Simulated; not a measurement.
## Ge2Sb2Te5, response to strain

The parent structure is Ge₂Sb₂Te₅ (space group P-3m1, No. 164; a = 4.223 Å, c = 16.871 Å). Axes: x lies along a and z along c of the hexagonal cell.

Strains are applied to the cell and any free atomic positions relax; under biaxial strain the out-of-plane vector relaxes too.

Method: PBEsol (plane waves to 420 eV, PAW, spin-orbit coupling left out).

Notes on the quantities. pressure: mean of the normal stresses, compression positive.

| variant | band gap | pressure | volume per atom |
|---|---|---|---|
| base | 0.14 eV | 0.0 GPa | 28.95 Å³ |
| biaxial strain −1.81 %, plane normal [001], relaxed out of plane | zero | 1.0 GPa | 28.41 Å³ |
| biaxial strain −1.51 %, plane normal [001], relaxed out of plane | zero | 0.9 GPa | 28.50 Å³ |
| biaxial strain −0.89 %, plane normal [001], relaxed out of plane | 0.10 eV | 0.51 GPa | 28.68 Å³ |
| biaxial strain +2.15 %, plane normal [001], relaxed out of plane | 0.15 eV | -1.12 GPa | 29.58 Å³ |
| isotropic strain +0.62 % | 0.22 eV | -0.72 GPa | 29.50 Å³ |
| isotropic strain +1.42 % | 0.33 eV | -1.46 GPa | 30.21 Å³ |

All final runs use a Γ-centred 9×9×2 k-mesh, which can still be coarse for the two gapless cells. With Sb and Te present, leaving out spin-orbit coupling can change the band edges. No phonon test of stability was made. All final runs are without spin polarisation. A zero or small gap of Ge2Sb2Te5 can be the functional's error rather than a property of the material.

The program is a quantum-chemistry and plane-wave code.
